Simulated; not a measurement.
A (111) superlattice of 4 double layers of GaN and 5 of InN (both in the zinc blende type), in-plane lattice that of InN; the cell holds Ga4N9In5 (GaN and InN held in this type, which need not be the stable form). The layers are 10.1 Å (GaN) and 14.6 Å (InN) thick, and the averaged potential energy of an electron has a slope of -2.8 MV/cm × e in GaN.

Method: PBE (plane waves to 420 eV, PAW). No spin–orbit coupling. Its k-point mesh 12×12×2, Fermi–Dirac width 0.01 eV.

Question: What slope does periodicity ask of InN, and what drop builds up across GaN?

Answer: The potential must return over a period, so the slope in InN is −(-2.8) × 10.1 / 14.6 = +1.9 MV/cm × e if the steps at the two interfaces cancel; the supercell shows +2.0. The drop across GaN is 0.28 eV.
